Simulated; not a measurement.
Input:

```xyz
6
Lattice="4.8565 0.0000 0.0000 0.0000 4.8276 0.0000 0.0000 0.0000 3.2381" Properties=species:S:1:pos:R:3 pbc="T T T"
Sn     0.0000     0.0000     0.0000
Sn     2.4283     2.4138     1.6191
O      1.4929     1.4773     0.0000
O      3.9211     0.9365     1.6191
O      0.9354     3.8911     1.6191
O      3.3637     3.3503     0.0000
```

No spin polarisation.

Computed with PBE/PAW, no SOC. k-mesh 7×7×10 (Γ-centred); smearing 0.05 eV (Fermi–Dirac).

**Question.** What band gap does the calculation give?

**Answer.** 0.63 eV.

**Question.** What is the computed electron mass?

**Answer.** 0.15 mₑ along z, 0.17 mₑ across (at Γ).

**Question.** What is the computed gap character?

**Answer.** Direct at Γ.

**Question.** Estimate the valence-band top at Γ (three highest levels, from the VBM).

**Answer.** 0.00, -0.72, -0.75 eV.

The cells carry an imposed strain or load. Masses are band curvatures over ±0.01 Å⁻¹ around the edge. Stability against distortions was not tested. The cell was made from SnO2 in the rutile structure (space group P4_2/mnm, No. 136) by this change: uniaxial strain ε_xx = +0.60 %.
